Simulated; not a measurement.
The parent structure is ZnInGaO₄ (space group R3m, No. 160).

```
ZnInGaO4
1.0
    1.67799     0.96879     8.70467
   -1.67799     0.96879     8.70467
    0.00000    -1.93758     8.70467
In Ga Zn O
1 1 1 4
Cartesian
  0.00000   0.00000  26.03349
  0.00000   0.00000   5.56106
  0.00000   0.00000  20.40012
  0.00000   0.00000   3.56404
  0.00000   0.00000  22.95336
  0.00000   0.00000   7.54106
  0.00000   0.00000  18.40294
```

Cartesian axes are those of the cell as printed.

Computed with DFT with PBE, PAW potentials and a 420 eV plane-wave cutoff, scalar-relativistic without spin-orbit coupling, earlier PAW set.

Before the change:

- Band gap = 1.11 eV
- Valence-band top at Γ = 0.00, 0.00, -0.48 eV

Perturbation: a pure shear with ε_yz = ε_zy = 0.0120, atoms relaxed at fixed cell.

Problem. Estimate the effect on the band gap, largest internal atomic displacement, valence-band top at Γ, stress and energy relative to the base.

Solution. The band gap drops by 0.01 eV, from 1.11 eV to 1.10 eV; the largest internal atomic displacement is 0.033 Å; the valence-band top at Γ (three highest levels, from the VBM) goes from 0.00, 0.00, -0.48 eV to 0.00, -0.02, -0.49 eV; the stress (xx, yy, zz, yz, xz, xy; compression positive) is (0.22, -0.25, 0.01, -1.42, 0.00, 0.00) GPa; the energy rises by 1.3 meV/atom.

The cells carry an imposed strain or load. Gaps are Kohn–Sham eigenvalue differences; semilocal functionals usually give less than the measured gap. Whether these cells are dynamically stable was not tested.
